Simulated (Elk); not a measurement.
A self-consistent single point of Se (P3_121, 3 atoms in the cell) with Elk.

Method: Elk with PBE, spin-orbit coupling in second variation, all-electron FP-LAPW, Elk's shipped species files, default APW+lo basis.

```
CELL_PARAMETERS angstrom
      4.48815     0.00000     0.00000
     -2.24408     3.88685     0.00000
      0.00000     0.00000     4.96038
ATOMIC_POSITIONS crystal
  Se 0.21789 0.00000 0.33333
  Se 0.00000 0.21789 0.66667
  Se 0.78211 0.78211 0.00000
```

Reference input (self-consistent single point, DFT, PBE, all-electron FP-LAPW, Elk's shipped species files, default APW+lo basis): xctype = 20; rgkmax = 7; stype = 3; swidth = 0.000734986 Ha; ngridk = 5 5 4. This run's input differs from it in these lines:

```diff
@@ -6,4 +6,13 @@
 
+spinorb
+  .true.
+
 rgkmax
   7.0
+
+lmaxi
+  3
+
+nempty
+  10
```

The program printed (abridged):

```
│ Self-consistent loop started │
│ Loop number : 1 │
 total energy                :     -7298.03628193
 total moment                :  -0.1317334174E-12 -0.7991474875E-18  0.7824850986E-18
│ Loop number : 2 │
 total energy                :     -7298.00560651
 total moment                :  -0.1317157588E-12 -0.6435309370E-18  0.9995179930E-18
RMS change in Kohn-Sham potential (target) :   0.9300091924E-01 (  0.1000000000E-05)
Absolute change in total energy (target)   :   0.3067541068E-01 (  0.1000000000E-03)
│ Loop number : 3 │
 total energy                :     -7296.51955477
   [... lines left out ...]
 total energy                :     -7290.94633380
 total moment                :  -0.1311723040E-12  0.2565527060E-16  0.3247663151E-16
RMS change in Kohn-Sham potential (target) :   0.3619031075E-07 (  0.1000000000E-05)
Absolute change in total energy (target)   :   0.1808846100E-03 (  0.1000000000E-03)
│ Loop number : 14 │
 total energy                :     -7290.94633121
 total moment                :  -0.1311724111E-12  0.2576348711E-16  0.3249158728E-16
RMS change in Kohn-Sham potential (target) :   0.1710761294E-07 (  0.1000000000E-05)
Absolute change in total energy (target)   :   0.4780692507E-04 (  0.1000000000E-03)
Convergence targets achieved

│ Loop number : 15 │

Energies :
 Fermi                       :     0.139135395156
 xc effective B-field        :    -0.167051719922E-09
 external B-field            :      0.00000000000
 total energy                :     -7290.94633044
 (external B-field energy excluded from total)

Density of states at Fermi energy :   0.1361421911E-06
 (states/Hartree/unit cell)

Estimated indirect band gap :   0.4969798268E-01
 from k-point     21 to k-point     17
Estimated direct band gap   :   0.5015705107E-01
 at k-point     21

Charges :
 core                        :    54.00000000
 valence                     :    48.00000000
 interstitial                :    6.440622596
 muffin-tins (core leakage)
  species :    1 (Se)
   atom    1                 :    31.85312580     (  0.1985230015E-03)
   [... lines left out ...]
   atom    1                 :  -0.9649267350E-06  0.1013682095E-13   0.000000000
   atom    2                 :   0.4824633587E-06 -0.8356510703E-06   0.000000000
   atom    3                 :   0.4824633763E-06  0.8356510602E-06   0.000000000
 total in muffin-tins        :   0.2117582368E-21   0.000000000       0.000000000
 total moment                :  -0.1311723538E-12  0.2567857155E-16  0.3248362990E-16

│ Self-consistent loop stopped │
```

The run converged in 15 iterations. The count includes the last loop, which Elk runs after its targets are met. Against the reference run the gap on the mesh goes from 1.398 to 1.352 eV.

The starting cell comes from a database of computed structures (which also holds hypothetical and non-ambient phases and stackings), without a prior relaxation at this level. Its lattice was rescaled by a random factor within 2.5 % of one. Values depend on the basis (sphere radii, cutoffs, local orbitals), which need not be converged.
